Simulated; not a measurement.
# Worked sum: formation energy of YHO (P4/nmm) from the elements

We look at the formation energy of YHO (P4/nmm) from the elements. Reaction: Y (hcp) + 1/2 H2 (gas) + 1/2 O2 (gas) → YHO (P4/nmm). Negative: the products are lower in energy. The value is per atom of the solid.

YHO (P4/nmm), 6 atoms in the cell; this is a structure built by hand that this text hasn't matched to a measured one. Conventional cell: a = 3.862 Å, b = 3.862 Å, c = 5.350 Å, α = 90.00°, β = 90.00°, γ = 90.00°.

Setting: static, neutral cells (PAW) whose structures rest at the PBE level. The program runs with its default PAW set. Other levels take these structures. The lattices are those relaxed with PBE, so at other levels the solids can be strained. A dispersion term (D3(BJ), or D4 for r2SCAN) was computed beside these levels and is taken off wherever the name lacks it.

Total energies of the cells in eV, at zero smearing width. They compare only within one column; the weights balance every element.

```csv
cell,atoms,weight,r2SCAN
YHO (P4/nmm),6,+1,-8898.04898
Y (hcp),2,−1,-7719.41305
H2 (gas),2,−1,-31.88989
O2 (gas),2,−1,-1131.96020
```

r2SCAN: (-8898.04898) − (-7719.41305) − (-31.88989) − (-1131.96020) = -14.786 eV; dividing by 6 atoms gives -2.46 eV/atom.

What follows from the r2SCAN value: A formula unit of YHO has 3 atoms, so it forms with -2.4643 × 3 = -7.393 eV, or -713.3 kJ/mol at 96.485 kJ/mol per eV.
